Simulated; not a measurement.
Start from Sr in the fcc (Cu type) structure (space group Fm-3m, No. 225; a = 5.923 Å). Axes: x, y, z lie along the cube axes.

The values are results of PBEsol (PAW; 420 eV plane waves; no spin-orbit coupling), not measurements.

Modification: every lattice vector is stretched by 3.00 %, atoms relaxed at fixed cell.

Q: Predict the stress tensor and what it implies for the stiffness.

A: Stress of the strained cell less that of the base (GPa, compression positive):
```
   -0.9     0.0     0.0
    0.0    -0.9     0.0
    0.0     0.0    -0.9
```

Then B = −ΔP/(ΔV/V₀) with ΔV/V₀ = 0.0927 gives secant stiffness values (nonlinear terms included at this strain): B ≈ 10 GPa.

As a check, the harmonic strain energy −½ V₀ Δσ:ε is 14 meV/atom; the computed energy rise is 15 meV/atom.

Whether these cells are dynamically stable was not tested.
